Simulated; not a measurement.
**Response to strain in Li2Se**

The reference is Li$_{2}$Se in the anti-fluorite structure (space group Fm-3m, No. 225; a = 6.006 Å). Axes: x, y, z lie along the cube axes.

Strains are applied to the cell and any free atomic positions relax.

Method: plane-wave PAW DFT at the PBE level (unnamed code 420 eV), no SOC.

Notes on the quantities. energy relative to the base: free energy F; pressure: mean of the normal stresses, compression positive.

```
case                         smallest direct gap  energy relative to the base  shortest interatomic distance  band gap  pressure
---------------------------  -------------------  ---------------------------  -----------------------------  --------  --------
base                                     3.38 eV                   0 meV/atom                        2.601 Å   2.98 eV  0.00 GPa
tensor shear ε_xy = +1.43 %              3.31 eV                +1.3 meV/atom                        2.582 Å   2.92 eV  0.02 GPa
tensor shear ε_xy = +0.57 %              3.35 eV                +0.2 meV/atom                        2.594 Å   2.96 eV  0.00 GPa
tensor shear ε_xy = +1.71 %              3.29 eV                +1.8 meV/atom                        2.579 Å   2.91 eV  0.03 GPa
tensor shear ε_xy = +1.14 %              3.33 eV                +0.8 meV/atom                        2.586 Å   2.93 eV  0.01 GPa
tensor shear ε_xy = +0.29 %              3.37 eV                +0.1 meV/atom                        2.597 Å   2.97 eV  0.00 GPa
tensor shear ε_xy = +0.86 %              3.34 eV                +0.5 meV/atom                        2.591 Å   2.94 eV  0.01 GPa
tensor shear ε_xy = +2.00 %              3.27 eV                +2.5 meV/atom                        2.575 Å   2.89 eV  0.04 GPa
```

Whether these cells are dynamically stable was not tested.
